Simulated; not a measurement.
CF2 on the 1x1 (111) surface of fcc Rh, one in a 2x2 cell, energies for each (25.4 Å²). Energies are against CF4(g) − F2(g), without zero-point or thermal terms; each row is named by its start.

These are PBE (plane waves to 420 eV, PAW) values and carry that method's errors.

Which site binds most strongly?
A) bridge Rh-Rh (span 2.7 Å)
B) top Rh

A, bridge Rh-Rh (span 2.7 Å). Adsorption energies: bridge Rh-Rh (span 2.7 Å) 5.08 eV; top Rh 5.23 eV.
